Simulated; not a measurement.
Structure of molten Si$_{20}$O$_{30}$F$_{20}$ (periodic cell): The frame is taken from the liquid, at a set temperature of 3100 K (mean kinetic temperature of the stretch 2881 K), run with the CHGNet potential and a short-range wall. O and F atoms were pushed apart under 1.9 Å during the dynamics, to hinder bonds among them. The volume is set by the preparation, not predicted. It is a model cell: composition and starting density were chosen by hand, and all elements were melted together. The stretch lasted under a few ps.

```xyz
70
Lattice="10.3978 0.0000 0.0000 0.0000 10.3978 0.0000 0.0000 0.0000 10.3978" Properties=species:S:1:pos:R:3 pbc="T T T"
Si     3.6499     2.6156     6.0654
Si     7.6960     7.3486     5.7167
Si     7.3777     9.6116     9.4979
Si     4.6275     8.6356     1.7897
Si     0.7223     2.2612     7.5609
Si    10.3857     3.5297    10.0338
Si     3.1167     7.2791     6.4774
Si     2.2651     3.9762     3.7400
Si     7.1090     1.1414     5.7385
Si     3.8575     7.3510     9.4758
Si     2.9675     6.9291     3.3645
Si     6.0148     3.0989     7.9467
Si     9.7209     4.5394     4.3254
Si     8.0301     5.2320     2.2563
Si     7.5844     4.2971    10.2139
Si     6.8726     7.0881     0.5998
Si     0.7760     6.2919    10.0711
Si     0.7991     8.8564     2.7804
Si     8.4706     7.0428     8.5416
Si     0.7645     7.2290     7.4649
O      5.5083     6.7848     9.9925
O      4.2276     7.3154     7.7345
O      7.2298     2.5106     6.8881
O      7.7513     5.8950     9.5472
O      0.8588     4.4229     0.4684
O      3.4274     7.4470     4.8619
O      1.8624     8.4180     7.1105
O      0.6316     9.7715     1.5933
O      0.1427     7.3395     0.7839
O      4.4649     2.8820     7.4990
O      2.5765     6.4652     9.5474
O      6.9469     4.2758     1.2927
O      7.6600     6.5491     7.0920
O      3.8260     8.7539     0.2426
O      6.0298     8.9011     1.0168
O      0.7837     3.0643     8.7955
O      0.6160     3.6762     4.1511
O      6.2316     3.4914     9.5971
O      9.4277     8.0627     7.3750
O     10.1573     6.3305     8.8544
O      4.3272     7.1343     2.3889
O      1.7803     6.1880     6.4975
O      8.1146     8.0570     9.5768
O      8.9168     3.7761     9.3822
O      3.3667     3.8070     4.9872
O      7.4209     6.7151     2.0088
O      2.1811     2.4021     6.5864
O      8.4418     4.4387     3.5321
O      1.6194     7.5532     2.9102
O      2.8566     5.4405     3.4055
F      6.2271     4.4184     7.4139
F      8.1831    10.3729     0.2521
F      8.8069     4.8545     5.7460
F      8.4927     0.2436     5.5950
F      9.9800     2.4715     0.8087
F      3.5981     1.1969     5.1008
F      4.5627     9.9561     2.8574
F      1.0028     9.7750     3.8974
F     10.3203     5.8468     3.5122
F      6.8343     6.5054     4.6032
F      2.4608     2.9721     2.3284
F      6.5863     8.6061     5.9522
F      6.8612     1.8166     4.2363
F      5.8698     9.7462     9.2213
F      8.9322     7.9888     4.5821
F      8.0396    10.2018     7.9947
F     10.2717     2.9747     6.4571
F      9.4957     4.9047     1.3939
F      5.6767     0.5013     6.0219
F      0.6224     0.7413     8.1121
```

Method: PBE, scalar-relativistic without spin-orbit coupling (plane waves to 420 eV, PAW). Sampling: the zone centre alone; Fermi-Dirac width 0.1 eV; no spin polarisation.

Q: What static pressure (without the ions' kinetic part) does the frame have on this sampling and cutoff?

A: 5.5 kbar

Q: Which atoms bear the largest forces, and how large is the r.m.s. force component?

A: Si19 (10.41 eV/Å along [0.30, -0.48, -0.83]), O43 (10.03 eV/Å along [-0.40, 0.71, 0.58]), F51 (9.43 eV/Å along [0.09, 0.94, -0.32]), Si5 (9.17 eV/Å along [0.54, -0.49, -0.69]), Si17 (8.91 eV/Å along [0.31, 0.01, 0.95]), O25 (8.65 eV/Å along [0.58, 0.81, -0.11]), Si16 (8.18 eV/Å along [-0.58, 0.44, -0.68]), F58 (7.34 eV/Å along [0.09, 0.39, 0.92]). The r.m.s. component is 2.60 eV/Å.
